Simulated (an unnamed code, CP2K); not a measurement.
# Code comparison for Ga2CoS4 (P1, 7 atoms in the cell)

Self-consistent single point, at a second geometry (atoms moved at random). First geometry:

```xyz
7
Lattice="-2.6918 2.6918 5.3478 2.6918 -2.6918 5.3478 2.6918 2.6918 -5.3478" Properties=species:S:1:pos:R:3 pbc="T T T"
Ga     0.0000     0.0000     5.3478
Ga     2.6918     0.0000     2.6739
Co     0.0000     0.0000     0.0000
S      4.0274     1.2944    -1.3559
S      1.2944     1.3561     1.3559
S     -1.3357     1.3974     3.9919
S      1.3974     1.3357     6.7037
```
Moments meant for the start (each program seeds them in its own way; μB, in the order of the atoms Ga Ga Co S S S S): 0.0 0.0 3.0 0.0 0.0 0.0 0.0.

Second geometry:
```yaml
crystal:
  lattice:
    - [-2.69177, 2.69177, 5.34780]
    - [2.69177, -2.69177, 5.34780]
    - [2.69177, 2.69177, -5.34780]
  atoms:
    - { symbol: Ga, position: [0.50943, 0.49947, 0.00234] }
    - { symbol: Ga, position: [0.25013, 0.74469, 0.49890] }
    - { symbol: Co, position: [0.00341, 0.00898, 0.00722], spin: 3.0 }
    - { symbol: S, position: [0.11681, 0.61811, 0.98950] }
    - { symbol: S, position: [0.37637, 0.35675, 0.48713] }
    - { symbol: S, position: [0.63155, 0.13671, 0.01774] }
    - { symbol: S, position: [0.86230, 0.88530, 0.49717] }
```
(The spins are starting values, not results.)

Shared settings, as the unnamed code writes them: kpoints.mp_grid.grid = 3 3 3; scf.occupations.method = fermi_dirac; scf.occupations.width = 0.05 eV. Potentials and cutoffs stand in the table.

```
code                                                                                   model  ΔF from the first geometry (meV/atom)  pressure (GPa)  largest force (eV/Å)  size of the net moment (μB/atom)       cutoff
------  ------------------------------------------------------------------------------------  -------------------------------------  --------------  --------------------  --------------------------------  -----------
CP2K    LDA (Pade form), GPW, DZVP-MOLOPT-SR-GTH basis, GTH-PADE potentials (GTH_POTENTIALS)                                   14.5           -8.02                 0.855                              0.43  grid 600 Ry
unnamed                                                  LDA (PW92), PAW files made with PBE                                   14.3           -8.31                 0.878                              0.43      default
```

Size of the force on each atom (eV/Å): Sizes of forces hide their directions.

| code | Ga1 | Ga2 | Co3 | S4 | S5 | S6 | S7 |
|---|---|---|---|---|---|---|---|
| CP2K | 0.557 | 0.233 | 0.593 | 0.664 | 0.552 | 0.788 | 0.855 |
| unnamed code | 0.530 | 0.225 | 0.549 | 0.717 | 0.566 | 0.814 | 0.878 |

On the unnamed code's run: with one magnetic atom in the cell only a parallel order is possible.

The spread over the programs that give each value: ΔF from the first geometry within 0.2 meV/atom; pressure within 0.29 GPa; largest force within 0.023 eV/Å; size of the net moment within 0.00 μB/atom.

CP2K uses small atom-centred bases, whose incompleteness enters pressures, forces and empty levels differently from a plane-wave cutoff. The unnamed code's pressure is given at a fixed set of plane waves, as the other plane-wave codes print theirs; with its correction for the finite basis it is -8.27 GPa.

The shared mesh is coarse (it stands for a supercell whose shortest vector is 16 Å), so the values are not converged in it.

The starting cell comes from a database of computed structures (which also holds hypothetical and non-ambient phases and stackings), without a prior relaxation at this level. Its lattice was rescaled by a random factor within 2.5 % of one. For this run, on top of that: atoms moved at random.

Keys are those of the unnamed code.
